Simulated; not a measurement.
Band structure of a (100) slab of Mg (cut from a parent of space group no. 194; 6 atoms in the cell).

```
Mg
1.0
    3.21453     0.00000     0.00000
    0.00000     5.21009     0.00000
    0.00000     0.00000    17.32550
Mg
6
Direct
  0.08333   0.25000   0.39430
  0.08333   0.75000   0.28859
  0.58333   0.25000   0.55285
  0.58333   0.75000   0.44714
  0.08333   0.25000   0.71141
  0.08333   0.75000   0.60570
```

Method: revPBE, PAW files made with PBE (plane waves).

Settings: kpoints.mp_grid.grid = 7 5 1; hamiltonian.xc = revpbe; hamiltonian.pseudopotentials = {kind: paw} (an earlier, softer set of the program's PAW files); scf.occupations.method = gaussian; scf.occupations.width = 0.1 eV; kpoints.band_path.npoints = 6.

The starting cell comes from a database of computed structures (which also holds hypothetical and non-ambient phases and stackings), without a prior relaxation at this level. The slab is cut from that crystal, and its faces are unrelaxed. Its lattice was rescaled in the plane by a random factor within 2.5 % of one.

Levels in eV from the Fermi level, bands 27 to 34:
| point | 27 | 28 | 29 | 30 | 31 | 32 | 33 | 34 |
|---|---|---|---|---|---|---|---|---|
| Γ | -3.35 | -1.63 | -1.22 | -0.60 | 0.02 | 0.08 | 0.86 | 1.86 |
| X | -1.63 | -1.47 | 0.13 | 0.15 | 1.47 | 1.85 | 2.10 | 2.13 |
| S | -1.46 | -1.46 | -0.33 | -0.33 | -0.13 | -0.13 | 1.49 | 1.49 |
| Y | -3.76 | -3.76 | -1.87 | -1.87 | -0.21 | -0.21 | 1.92 | 1.92 |

Bands cross the Fermi level along this path, so the cell is metallic at this level.

Keys are those of the program.
